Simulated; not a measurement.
Start of a relaxation of arsenene on arsenene on arsenene on arsenene (facing As atop As, which symmetry holds and which is mostly a maximum against sliding; arsenene a predicted or substrate-bound sheet, here free):

```
CELL_PARAMETERS angstrom
      3.57185     0.00000     0.00000
     -1.78592     3.09331     0.00000
      0.00000     0.00000    33.65000
ATOMIC_POSITIONS crystal
  As 0.33333 0.66667 0.26746
  As 0.66666 0.33333 0.30906
  As 0.66666 0.33333 0.40862
  As 0.00000 0.00000 0.45022
  As 0.00000 0.00000 0.54978
  As 0.33333 0.66667 0.59138
  As 0.33333 0.66667 0.69094
  As 0.66666 0.33333 0.73254
```

Computed with PBE+D3(BJ) (plane waves to 420 eV, PAW). Scalar-relativistic, without spin–orbit coupling. Its k-point mesh 9×9×1, Fermi–Dirac width 0.01 eV. A dipole correction is on.

Held fixed: the whole cell; free forces relaxed under 0.012 eV/Å.

Q: What does it relax into, and how much energy is released?

A: The energy falls by 0.107 eV, and the end has space group P-3m1, which the start had and the run cannot lower; the largest move of an atom within the cell is 0.613 Å (As2).

```
CELL_PARAMETERS angstrom
      3.57185     0.00000     0.00000
     -1.78592     3.09331     0.00000
      0.00000     0.00000    33.65000
ATOMIC_POSITIONS crystal
  As 0.33333 0.66667 0.24929
  As 0.66667 0.33333 0.29084
  As 0.66667 0.33333 0.40270
  As 0.00000 0.00000 0.44424
  As 0.00000 0.00000 0.55576
  As 0.33333 0.66667 0.59730
  As 0.33333 0.66667 0.70916
  As 0.66667 0.33333 0.75071
```
